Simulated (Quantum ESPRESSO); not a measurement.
## Convergence study of shifted k-point meshes for Be (P-3m1, 2 atoms in the cell)

```xyz
2
Lattice="1.1393 -1.9733 0.0000 1.1393 1.9733 0.0000 0.0000 0.0000 3.5621" Properties=species:S:1:pos:R:3 pbc="T T T"
Be     1.1393     0.6578     0.9405
Be     1.1393    -0.6578     2.6716
```

Method of the run: PBE, PSlibrary PAW (PBE) pseudopotentials (plane waves; Quantum ESPRESSO).

Base settings: ecutwfc = 40 Ry; ecutrho = 240 Ry; occupations = smearing; smearing = fermi-dirac; degauss = 0.0073499 Ry; potentials = {Be: Be.pbe-n-kjpaw_psl.1.0.0.UPF}; K_POINTS = automatic 16 16 9 0 0 0; conv_thr = 1e-10 Ry; mixing_beta = 0.4.

Only quantities that move along the ladder and can be compared are tabulated.

The count of work is k-points × plane waves × bands × iterations; it is no time. Core times come from one kind of shared machine, to one figure; runs under 30 s give none.

The starting cell has typed, rounded lattice constants, without a prior relaxation at this level. Its lattice was rescaled by up to half a per cent. One atom was moved a little off its site on purpose.

Steps (K_POINTS): automatic 3 3 2 1 1 1; automatic 4 4 2 1 1 1; automatic 4 4 3 1 1 1; automatic 5 5 3 1 1 1; automatic 6 6 3 1 1 1; automatic 6 6 4 1 1 1; automatic 7 7 4 1 1 1; automatic 8 8 5 1 1 1; automatic 9 9 5 1 1 1; automatic 12 12 7 1 1 1; automatic 14 14 8 1 1 1; automatic 17 17 10 1 1 1; automatic 21 21 12 1 1 1; automatic 26 26 15 1 1 1; automatic 40 40 22 1 1 1.

Q: What is the coarsest K_POINTS that holds the free energy within 5 meV/atom of the last step, with all finer ones?

A: automatic 8 8 5 1 1 1, at 0.0082 of the last step's count of work; the step before is off by 15 meV/atom.

Q: What is the coarsest K_POINTS that holds the forces within 0.01 eV/Å of the last step, with all finer ones?

A: automatic 5 5 3 1 1 1, at 0.0024 of the last step's count of work; the step before is off by 0.014 eV/Å.

Q: What is the coarsest K_POINTS that holds the pressure within 1 GPa of the last step, with all finer ones?

A: automatic 4 4 3 1 1 1, at 0.0014 of the last step's count of work; the step before is off by 1.5 GPa.

```tsv
K_POINTS	free energy less the last step's (meV/atom)	pressure (GPa)	largest difference of a force vector from the last step's (eV/Å)	count of work / last	core time / last (rough)
automatic 3 3 2 1 1 1	-175.13	-4.36	0.008	0.00051	–
automatic 4 4 2 1 1 1	-142.61	-3.10	0.016	0.00086	–
automatic 4 4 3 1 1 1	-49.11	-1.95	0.014	0.0014	–
automatic 5 5 3 1 1 1	-5.63	-1.51	0.009	0.0024	–
automatic 6 6 3 1 1 1	-45.82	-1.95	0.005	0.0036	–
automatic 6 6 4 1 1 1	-17.04	-1.76	0.006	0.0037	–
automatic 7 7 4 1 1 1	-15.17	-1.69	0.002	0.0066	–
automatic 8 8 5 1 1 1	1.36	-1.48	0.002	0.0082	–
automatic 9 9 5 1 1 1	-0.08	-1.59	0.004	0.011	–
automatic 12 12 7 1 1 1	2.40	-1.55	0.001	0.030	–
automatic 14 14 8 1 1 1	-1.36	-1.62	0.001	0.037	–
automatic 17 17 10 1 1 1	-0.94	-1.63	0.000	0.076	–
automatic 21 21 12 1 1 1	-0.38	-1.62	0.000	0.14	0.2
automatic 26 26 15 1 1 1	0.21	-1.61	0.000	0.29	0.4
automatic 40 40 22 1 1 1	0.00	-1.61	0.000	1.0	1
```
